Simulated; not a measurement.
Start of a relaxation of (Y,La)N alloy cell La3YN4 (hypothetical wurtzite start; YN and LaN themselves crystallise as rock salt), prepared with a machine-learned potential:

```yaml
crystal:
  lattice:
    - [8.41475, 0.00000, 0.00000]
    - [0.00000, 7.21642, 0.00283]
    - [0.00000, 0.00270, 5.34643]
  atoms:
    - { symbol: Y, position: [0.00447, 0.33012, 0.95780] }
    - { symbol: La, position: [0.49458, 0.33701, 0.94190] }
    - { symbol: Y, position: [0.24553, 0.83012, 0.95780] }
    - { symbol: La, position: [0.75542, 0.83701, 0.94190] }
    - { symbol: La, position: [0.24715, 0.16219, 0.44503] }
    - { symbol: La, position: [0.75259, 0.17360, 0.44210] }
    - { symbol: La, position: [0.49741, 0.67360, 0.44210] }
    - { symbol: La, position: [0.00285, 0.66219, 0.44503] }
    - { symbol: N, position: [0.00254, 0.33090, 0.39904] }
    - { symbol: N, position: [0.49882, 0.33578, 0.44143] }
    - { symbol: N, position: [0.24746, 0.83090, 0.39904] }
    - { symbol: N, position: [0.75118, 0.83578, 0.44143] }
    - { symbol: N, position: [0.23679, 0.15492, 0.93506] }
    - { symbol: N, position: [0.76328, 0.17549, 0.94163] }
    - { symbol: N, position: [0.48672, 0.67549, 0.94163] }
    - { symbol: N, position: [0.01321, 0.65492, 0.93506] }
```

Level of theory: PBE (plane waves to 420 eV, PAW). Scalar-relativistic, without spin–orbit coupling. Its k-point mesh 3×4×4, Fermi–Dirac width 0.01 eV.

Held fixed: nothing of the cell; free forces relaxed under 0.03 eV/Å.

Task: What does it relax into, and how much energy is released?

Result: The energy falls by 0.433 eV per 16-atom cell, and the end has space group Pc, which the start had and the run cannot lower.

```yaml
crystal:
  lattice:
    - [8.18972, 0.00000, 0.00000]
    - [0.00000, 7.04695, -0.00203]
    - [0.00000, -0.00114, 5.80629]
  atoms:
    - { symbol: Y, position: [0.00351, 0.33090, 0.98434] }
    - { symbol: La, position: [0.49396, 0.33433, 0.97872] }
    - { symbol: Y, position: [0.24649, 0.83090, 0.98434] }
    - { symbol: La, position: [0.75604, 0.83433, 0.97872] }
    - { symbol: La, position: [0.24536, 0.16231, 0.47603] }
    - { symbol: La, position: [0.75298, 0.17247, 0.47716] }
    - { symbol: La, position: [0.49702, 0.67247, 0.47716] }
    - { symbol: La, position: [0.00464, 0.66231, 0.47603] }
    - { symbol: N, position: [0.00126, 0.33210, 0.37552] }
    - { symbol: N, position: [0.49715, 0.33447, 0.39869] }
    - { symbol: N, position: [0.24874, 0.83210, 0.37552] }
    - { symbol: N, position: [0.75285, 0.83447, 0.39869] }
    - { symbol: N, position: [0.23754, 0.15541, 0.90691] }
    - { symbol: N, position: [0.75910, 0.17801, 0.90665] }
    - { symbol: N, position: [0.49090, 0.67801, 0.90665] }
    - { symbol: N, position: [0.01246, 0.65541, 0.90691] }
```
